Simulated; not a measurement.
Worked calculations on one periodic cell of amorphous Hf18O38Ti: Hf18O38Ti, 57 atoms, volume 737.5 Å³, made by a melt-quench on the CHGNet potential and relaxed with DFT. O atoms were pushed apart under 1.9 Å during the dynamics, to hinder bonds among them. It is a model cell: composition and starting density were chosen by hand, and all elements were melted together. Cycles of charging were run to anneal it. All values below come from PBE, scalar-relativistic without spin-orbit coupling (plane waves to 420 eV, PAW). Sampling: a 2×2×2 Γ-centred mesh; Fermi-Dirac width 0.02 eV; no spin polarisation. Its volume was held where the quench left it, its shape was free, and it stands at a mean pressure of 2.5 GPa with stress components up to 2.6 GPa; the relaxation ran on the zone centre alone. Its density went from a set 8.71 to 8.71 g/cm³. The cell is small and was quenched far faster than a real film, so it is one sample of the glass.

### Question
Count formal charges (Hf +4, O -2, Ti +4). What does the count lead one to expect at the Fermi level, and what does the calculation give?

### Answer
18 × (+4) + 38 × (-2) + 1 × (+4) = 0. The charges balance, so the anion-derived valence states can be full and a gap can open. On this mesh the highest filled and lowest empty level lie 3.29 eV apart; localised defect or tail levels set that (at the zone centre one edge state sits most on one Ti atom with neighbours O 1.80 Å, O 1.84 Å, O 1.87 Å, O 1.91 Å, O 2.12 Å), and the nearest spread-out levels lie 4.0 eV apart.

Four energies for an added electron at PBE on the zone centre alone (charged cells in a uniform background, spin-polarised): neutral at the neutral geometry -307139.556 eV; charged at the neutral geometry -307124.286 eV; charged and relaxed -307124.570 eV; neutral at the charged geometry -307138.952 eV.

### Question
Find the two relaxation energies and their sum, the reorganisation energy.

### Answer
On charging: -307124.286 − (-307124.570) = 0.284 eV. On discharging: -307138.952 − (-307139.556) = 0.604 eV. The sum is 0.888 eV. The carrier's level spreads over 5 of the 57 atoms' worth, so it counts as localised, most on one Ti atom with neighbours O 1.80 Å, O 1.84 Å, O 1.87 Å, O 1.91 Å, O 2.12 Å (neutral geometry). The values are uncorrected: the image energy of a point charge in this cell, 2.84 × 14.40 / (2 × 9.0) = 2.3 eV before screening, is screened by electrons alone at the fixed geometry and by ions too after relaxing, and the carrier can be spread before it relaxes, so the relaxation energy on charging can be off by up to that value times 1/ε∞, some tenths of an eV. The one on discharging compares two neutral cells, so images touch it only through the relaxed geometry. PBE's self-interaction favours spread-out carriers, so a hybrid can localise more.

Four energies for a hole at PBE on the zone centre alone (charged cells in a uniform background, spin-polarised): neutral at the neutral geometry -307139.556 eV; charged at the neutral geometry -307151.193 eV; charged and relaxed -307151.618 eV; neutral at the charged geometry -307138.582 eV.

### Question
Find the two relaxation energies and their sum, the reorganisation energy.

### Answer
On charging: -307151.193 − (-307151.618) = 0.425 eV. On discharging: -307138.582 − (-307139.556) = 0.974 eV. The sum is 1.399 eV. The carrier's level spreads over 4 of the 57 atoms' worth, so it counts as localised, most on one O atom with neighbours Hf 2.01 Å, Hf 2.03 Å, Hf 2.42 Å (neutral geometry). The values are uncorrected: the image energy of a point charge in this cell, 2.84 × 14.40 / (2 × 9.0) = 2.3 eV before screening, is screened by electrons alone at the fixed geometry and by ions too after relaxing, and the carrier can be spread before it relaxes, so the relaxation energy on charging can be off by up to that value times 1/ε∞, some tenths of an eV. The one on discharging compares two neutral cells, so images touch it only through the relaxed geometry. PBE's self-interaction favours spread-out carriers, so a hybrid can localise more.
